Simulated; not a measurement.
Base system: an 8-atom supercell of ZnS in the wurtzite structure (space group P6_3mc, No. 186; a = 3.7823 Å, c = 6.2079 Å) at its relaxed geometry.

Computed with PBEsol, no SOC, earlier PAW set.

Before the change:

| Property | Value |
|---|---|
| Pressure | 0.0 GPa |

Now apply this change: one Li atom is added in an open site, starting 2.42 Å from the nearest host atom, atoms relaxed at fixed cell, starting from a slightly rattled geometry.

Q: How does this affect the final site of the added atom, largest displacement of a host atom from its site in the perfect cell and pressure?

A: The final site of the added atom amounts to 6 S at 2.40–3.06 Å (octahedral); the largest displacement of a host atom from its site in the perfect cell comes out as about 0.2 Å; the pressure goes from zero to 5.5 GPa.

The cell is small, so the values are those of an ordered compound at a high defect concentration; dilute-limit values will differ. The mesh was chosen for an insulator and is coarse for the gapless case. Seeded moments were not kept for Li interstitial (started 2.42 Å from the nearest host atom). The defect cell was run with spin polarisation and ends non-magnetic (0.0 μB).
